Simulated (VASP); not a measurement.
**CaF2: energy against strain**

CaF2 (fluorite, Fm-3m, 12.673 Å³/atom and stress up to 0.19 GPa in the relaxed cell, cube axes along x, y and z) under a strain ε along a cube axis (axis z), the other axes held. LDA in VASP (plane waves, PAW), 600 eV, 10×10×10 Γ-centred mesh, Gaussian smearing 0.05 eV; ions are relaxed, or left where forces stay under 0.02 eV/Å, within the symmetry of each cell. Against the start cell, which lies near the measured one, the relaxed cell differs by -6.6 % in volume; the values below rest on it.

Here s stands for strain and y for E less E0.

| strain (%) | E less E0 (meV/atom) |
|---|---|
| -3.00 | ? |
| -1.50 | 2.02 |
| -1.00 | 0.99 |
| -0.50 | 0.31 |
| 0.00 | 0.00 |
| 0.50 | 0.09 |
| 1.00 | 0.52 |
| 1.50 | 1.31 |

Problem. Using a parabola, estimate the missing y at s = -3.00 from the other rows, showing the fit.

Solution. Least squares gives y = 0.013 - 0.2350·s + 0.7357·s². Residuals (row less fit): -0.001, 0.006, -0.004, -0.013, 0.011, 0.006, -0.006; standard error 0.010 (degrees of freedom: 4). Twice the quadratic coefficient over the volume, 2 × 0.7357 meV × 10⁴ × 0.1602 / 12.673 Å³, is the elastic constant C11 = 186 ± 1 GPa (± standard error of the fit, which holds the terms cut off). At the withheld row, y = 0.013 - 0.2350 × (-3.0) + 0.7357 × (-3.0)² = 7.339 meV/atom. The calculation gives 7.58 meV/atom, 0.241 meV/atom above the prediction (3.2 % of the range of y in the table). The row lies outside the fitted rows, so this is an extrapolation. From the scatter of the fitted rows alone, a prediction at this place has a standard error of 0.039 meV/atom, so the miss is 6.2 times that.

A polynomial of degree 3 through the 12 other runs of the series gives 7.58 there, so most of the miss is curvature that the fit leaves out. Rows are the converged runs of the series near zero and its far end, less any whose ions stayed unrelaxed beside relaxed ones; series whose fitted rows scatter by over a few per cent of the range, as at a crossing or softening among them, aren't shown in this form. Most that stay on the fit to the last digits aren't either.
